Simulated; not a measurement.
For cubic perovskite PbTiO₃ (cubic high-temperature phase), PBE+SOC (plane waves, PAW) gives:

- equilibrium lattice constant a: 3.966 Å
- bulk modulus: 173 GPa
- band gap: 1.62 eV

### Question
What does HSE06 (PAW) give for the same quantities?

### Answer

- lattice constant a: 3.923 Å (shrinks by 1.1 %)
- bulk modulus: 197 GPa (rises by 14 %)
- band gap: 2.72 eV (grows by 1.10 eV)

For comparison: lattice constant a 3.93 Å (measured, 0 K, cubic phase extrapolated to 0 K; as tabulated in Bilc et al. (2008), arXiv:0805.0753).

Changes are worked out from the printed values.

Unless a cell is named, each level is at its own relaxed cell (PBE+SOC 12.48, HSE06 12.07 Å³/atom).

Levels without +SOC leave out spin–orbit coupling, which shifts energies and cells of such heavy elements.

Spin–orbit coupling is included only where a level's name says +SOC; with heavier elements it mostly lowers gaps and can invert bands. Density-functional gaps are differences of (generalised) Kohn–Sham levels.

Caveats: the relaxation could not lower the start's symmetry, so the cell can be a saddle point above a distorted one (PBE+SOC, HSE06). The program's density-functional and Hartree–Fock values are scalar-relativistic unless marked +SOC, with PAW data made under PBE.

The program is a code for electronic structure.
